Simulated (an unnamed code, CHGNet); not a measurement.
**Equilibrium volume per atom of Hg (R-3m, No. 166) at several levels of theory**

No measured value is used here.

### Question
Put these levels in order of the equilibrium volume per atom that they give for Hg (R-3m, No. 166), smallest first: CHGNet-r²SCAN (CHGNet), PBE (unnamed code), PBE-D3(BJ) (unnamed code), r²SCAN (unnamed code).

### Answer
PBE-D3(BJ) (25.16 Å³/atom), r²SCAN (26.95 Å³/atom), CHGNet-r²SCAN (27.49 Å³/atom), PBE (29.62 Å³/atom)

Density-functional levels without +SOC have no spin–orbit coupling. PBE-D3(BJ), CHGNet-r²SCAN, r²SCAN, PBE: the relaxation could not lower the start's symmetry, so the cell can be a saddle point above a distorted one. Cutoffs differ between the levels. The unnamed code's density-functional and Hartree–Fock values are scalar-relativistic unless marked +SOC, with PAW data made under PBE.

Machine-learned potentials (CHGNet-r²SCAN) are trained on DFT data, which may include these solids.
